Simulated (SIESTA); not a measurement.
## A short convergence ladder for NiO (Fm-3m, 4 atoms in the cell)

```
CELL_PARAMETERS angstrom
      4.15910     2.07955     2.07955
      2.07955     4.15910     2.07955
      2.07955     2.07955     4.15910
ATOMIC_POSITIONS crystal
  Ni 0.00000 0.00000 0.00000
  Ni 0.50000 0.50000 0.50000
  O  0.25000 0.25000 0.25000
  O  0.75000 0.75000 0.75000
```
Moments meant for the start (each program seeds them in its own way; μB, in the order of the atoms Ni Ni O O): 2.0 -2.0 0.0 0.0.

Base method: GGA PBEsol, numerical atomic orbitals DZP, PseudoDojo PBEsol standard norm-conserving potentials (rewritten from UPF to PSML) in SIESTA.

Base settings: XC.functional = GGA; XC.authors = PBEsol; potentials = PseudoDojo PBEsol standard; PAO.BasisSize = DZP; PAO.EnergyShift = 0.01 Ry; MeshCutoff = 300 Ry; kgrid.MonkhorstPack = 4 4 4; OccupationFunction = FD; ElectronicTemperature = 10 meV; Spin = polarized.

Core times come from one kind of shared machine, to one figure; runs under 30 s give none.

**The force threshold of a relaxation**

On NiO (R3m, 4 atoms in the cell): one atom moved by 0.15 angstrom.

In this ladder: MD.TypeOfRun = CG; MD.Steps = 40. SIESTA compares MD.MaxForceTol with the largest Cartesian component of a force, while the table gives the length of the force vector, which can therefore lie above the threshold in a finished relaxation.

The mesh stays at the base's, so the ladder's end is converged at best in this setting alone.

Only quantities that move along the ladder and can be compared are tabulated; the gap is left out on so coarse a mesh.

```tsv
MD.MaxForceTol	free energy less the last step's (meV/atom)	largest force left (eV/Å)	relaxation steps	core time / last (rough)
0.2 eV/Ang	2.02	0.2474	2	0.2
0.1 eV/Ang	0.03	0.0493	6	0.5
0.05 eV/Ang	0.03	0.0493	6	0.7
0.03 eV/Ang	0.03	0.0493	6	0.5
0.02 eV/Ang	0.01	0.0214	8	0.8
0.01 eV/Ang	0.00	0.0118	11	1
0.005 eV/Ang	0.00	0.0032	12	0.9
0.002 eV/Ang	0.00	0.0032	12	1
0.001 eV/Ang	0.00	0.0013	14	1
```

Coarsest MD.MaxForceTol that holds the largest force left within 0.005 eV/Å of the last step, with all finer ones: 0.005 eV/Ang; the step before is off by 0.010 eV/Å.

Coarsest MD.MaxForceTol that holds the free energy within 0.1 meV/atom of the last step, with all finer ones: 0.1 eV/Ang; the step before is off by 2.0 meV/atom.

On the base run: the starting cell has typed, rounded lattice constants, without a prior relaxation at this level. Its lattice was rescaled by up to half a per cent. The magnetic order is the one reached from the typed start; others were not searched systematically. Values carry the incompleteness of an atom-centred basis. In the base run, with a pressure of about -12 GPa the cell is away from its equilibrium volume at this level.
